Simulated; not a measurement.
Terminations of the (101) face of tetragonal MoSi2 against the chemical potential of Mo. Δμ(Mo) runs from -1.49 eV (Si-rich) to 0 (Mo-rich), a span set by the bulk's formation energy; reservoirs: bcc Mo, silicon. Values are surface energies in J/m², without vibrational terms. Labels give the top and bottom planes; other terminations than these are not in the comparison.

Calculation: PBE (plane waves to 420 eV, PAW).

Terminations: Si / Si (stoichiometric); Si / Si (excess 2 Si).

Question: Which termination is lowest at each limit, and at what surface energy?

Answer: Si-rich: Si / Si (stoichiometric), 2.19 J/m²; Mo-rich: Si / Si (stoichiometric), 2.19 J/m².
